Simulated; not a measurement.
## A computed series for Sn: response to strain

Consider Sn in the diamond structure (space group Fd-3m, No. 227; a = 6.5665 Å). Axes: x, y, z lie along the cube axes.

Strains are applied to the cell and any free atomic positions relax; under biaxial strain the out-of-plane vector relaxes too.

Calculations: r2SCAN, no SOC.

Candidates:
(a) biaxial strain −2.50 %, plane normal [111], relaxed out of plane
(b) biaxial strain −1.25 %, plane normal [111], relaxed out of plane
(c) biaxial strain −1.67 %, plane normal [111], relaxed out of plane
(d) biaxial strain −0.83 %, plane normal [111], relaxed out of plane

Notes on the quantities. energy relative to the base: free energy F.

### Question
Roughly how far above the unstrained, relaxed crystal does each lie in energy, in meV/atom? List them from the highest.

### Answer
(a) biaxial strain −2.50 %, plane normal [111], relaxed out of plane (+14 meV/atom), (c) biaxial strain −1.67 %, plane normal [111], relaxed out of plane (+6.1 meV/atom), (b) biaxial strain −1.25 %, plane normal [111], relaxed out of plane (+3.4 meV/atom), (d) biaxial strain −0.83 %, plane normal [111], relaxed out of plane (+1.5 meV/atom)

No phonon test of stability was made.
